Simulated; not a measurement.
Surface energy of the (322) surface of fcc La in its 1x1 cell, outermost plane spacing 0.64 Å in the ideal cut, worked from total energies, which count from the potentials' own zero.

These are PBE (plane waves to 420 eV, PAW) values and carry that method's errors.

Slab: 17 atoms, 10.3 Å thick at the start (thin: gaps and levels are the slab's own); k 10x3x1, smearing 0.1 eV, dipole-corrected; all atoms relaxed; start symmetry kept, larger cells not searched; no spin, no spin-orbit, no U.

| quantity | value |
|---|---|
| slab, La17 | -106246.0855 eV |
| bulk cell, La, on the slab's in-plane mesh | -6250.0907 eV |
| area of one face | 57.585 Å² |

Question: What surface energy follows, as the mean over the slab's two faces?

Answer: the slab holds N = 17 bulk cells, so E(slab) − N·E(bulk) = 5.456 eV. Divided by 2A = 115.17 Å² this is 47.4 meV/Å², and with 1 eV/Å² = 16.02 J/m², γ = 0.76 J/m².
